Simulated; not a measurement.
Response to strain in Cs

Base system: Cs in the bcc (W type) structure (space group Im-3m, No. 229; a = 6.161 Å; relaxed with 0.1 eV smearing).

Strains are applied to the cell and any free atomic positions relax.

Level of theory: DFT with PBE, PAW potentials and a 420 eV plane-wave cutoff, spin-orbit coupling left out.

Notes on the quantities. energy relative to the base: free energy F.

```json
[
 {"case": "base", "pressure": "0.0 GPa", "energy relative to the base": "0 meV/atom", "volume per atom": "116.94 Å³"},
 {"case": "isotropic strain −2.50 %", "pressure": "0.2 GPa", "energy relative to the base": "(withheld)", "volume per atom": "108.39 Å³"},
 {"case": "isotropic strain −2.00 %", "pressure": "0.1 GPa", "energy relative to the base": "+2.6 meV/atom", "volume per atom": "110.07 Å³"},
 {"case": "isotropic strain −1.50 %", "pressure": "0.1 GPa", "energy relative to the base": "+1.4 meV/atom", "volume per atom": "111.76 Å³"},
 {"case": "isotropic strain −1.00 %", "pressure": "0.1 GPa", "energy relative to the base": "(withheld)", "volume per atom": "113.47 Å³"},
 {"case": "isotropic strain +0.50 %", "pressure": "0.0 GPa", "energy relative to the base": "+0.2 meV/atom", "volume per atom": "118.71 Å³"},
 {"case": "isotropic strain +1.50 %", "pressure": "-0.1 GPa", "energy relative to the base": "+1.4 meV/atom", "volume per atom": "122.28 Å³"},
 {"case": "isotropic strain +2.00 %", "pressure": "-0.1 GPa", "energy relative to the base": "(withheld)", "volume per atom": "124.10 Å³"},
 {"case": "isotropic strain +2.50 %", "pressure": "-0.1 GPa", "energy relative to the base": "+3.8 meV/atom", "volume per atom": "125.93 Å³"},
 {"case": "isotropic strain +3.00 %", "pressure": "-0.1 GPa", "energy relative to the base": "(withheld)", "volume per atom": "127.79 Å³"}
]
```

Question: What belongs in the blanks?

Answer: 
- isotropic strain −2.50 %, energy relative to the base: +4.1 meV/atom
- isotropic strain −1.00 %, energy relative to the base: +0.6 meV/atom
- isotropic strain +2.00 %, energy relative to the base: +2.5 meV/atom
- isotropic strain +3.00 %, energy relative to the base: +5.4 meV/atom

Stability against distortions was not tested. The final runs are not spin-polarised.
